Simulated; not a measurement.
ZrB2 under a change: tensor shear ε_xz = +1.14 %

Take ZrB2 (space group P6/mmm, No. 191; a = 3.1714 Å, c = 3.5418 Å; relaxed with 0.1 eV smearing) as the base. Axes: x lies along a and z along c of the hexagonal cell.

Perturbation: tensor shear ε_xz = +1.14 % (engineering shear γ = 0.0228), atoms relaxed at fixed cell.

Method: PBE/PAW, no spin-orbit coupling. Settings: 21×21×16 k-points, 0.1 eV Fermi–Dirac smearing.

The volume per atom remains 10.28 Å³ and the shortest interatomic distance is still 183.1 pm. The energy increases by 4.2 meV/atom and the pressure (mean of the normal stresses, compression positive) goes from zero to 0.2 GPa. The band gap remains zero and the stress (xx, yy, zz, yz, xz, xy; compression positive) comes out as (0.2, 0.0, 0.2, 0.0, -5.7, 0.0) GPa.

The cells carry an imposed strain or load. No phonon test of stability was made. All final runs are without spin polarisation.
